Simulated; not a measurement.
BeTe held on (001) Si takes an in-plane strain of -3.39 % and relaxes by +2.49 % along the normal; a/√2 of the free crystal is 4.005 Å.

Computed with PBE (plane waves to 420 eV, PAW). Spin–orbit coupling is left out. Its k-point mesh 8×8×6, Fermi–Dirac width 0.01 eV.

Q: Find the Poisson ratio that this response implies and the critical thickness by Matthews and Blakeslee for 60° dislocations in a single layer, h = b (1 − ν/4) [ln(h/b) + 1] / [4π f (1 + ν)].

A: ε⊥/ε∥ = −2ν/(1 − ν) gives ν = 0.27 (an average over this finite strain, with about 0.1 % of mesh error in the strains). With b = a/√2 = 4.01 Å and f = 0.0339, iteration ends at h ≈ 17 Å. The formula is an equilibrium bound; grown layers often stay strained beyond it.
